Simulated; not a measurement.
Response to strain in SrTiO3

The reference is SrTiO3 in the cubic perovskite structure (space group Pm-3m, No. 221).

```
CELL_PARAMETERS angstrom
      3.93647     0.00000     0.00000
      0.00000     3.93647     0.00000
      0.00000     0.00000     3.93647
ATOMIC_POSITIONS crystal
  Sr 0.00000 0.00000 0.00000
  Ti 0.50000 0.50000 0.50000
  O  0.00000 0.50000 0.50000
  O  0.50000 0.50000 0.00000
  O  0.50000 0.00000 0.50000
```

Cartesian axes are those of the cell as printed.

Strains are applied to the cell and any free atomic positions relax; under biaxial strain the out-of-plane vector relaxes too; under stress the whole cell relaxes.

Level of theory: plane-wave PAW DFT at the PBE level (unnamed code 420 eV), no spin-orbit coupling.

Notes on the quantities. energy relative to the base: free energy F.

| variant | energy relative to the base | volume per atom | gap character | band gap | smallest direct gap |
|---|---|---|---|---|---|
| base | 0 meV/atom | 12.20 Å³ | – | 1.84 eV | 2.20 eV |
| biaxial strain +0.47 %, plane normal [111], relaxed out of plane | +0.6 meV/atom | 12.28 Å³ | indirect, T → Γ | 1.81 eV | 2.15 eV |
| uniaxial stress, 8 GPa compression along z | +7.7 meV/atom | 12.04 Å³ | indirect, A → Γ | 1.82 eV | 2.16 eV |
| uniaxial stress, 0.5 GPa tension along x | 0.0 meV/atom | 12.21 Å³ | indirect, A → Γ | 1.84 eV | 2.20 eV |

Beyond what the load breaks, stability against distortions was not tested. All final runs are without spin polarisation. Many cubic perovskites are stable only at high temperature; tilts and polar distortions were not tested. Labels are those of the standard path for the cell's own space group.
